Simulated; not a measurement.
A bare W wire along [110], 31 atoms a period, stretched and compressed along its axis from its relaxed period of 4.382 Å, atoms relaxed at each length.

The numbers are results of PBE (plane waves to 420 eV, PAW), not measurements. Mesh 1×1×14. No spin polarisation, so a magnetic state wasn't tested. Isolated but for its images some 11 Å away. An idealised model, cut from the bulk lattice. Symmetry and one short period hold its shape; lower forms weren't sought. Values not marked SOC lack spin–orbit coupling. Buckling under compression is shut out by symmetry and the short period. Energies are free energies at a Fermi–Dirac width of 0.05 eV, from the unstrained cell.

```csv
strain (%),energy (meV a period),axial force (nN)
-3.0,+259,-6.74
-1.5,+60,-3.05
0.0,0,-0.02
+1.5,+55,+3.17
+3.0,+271,+7.31
+6.0,+1190,+14.89
```
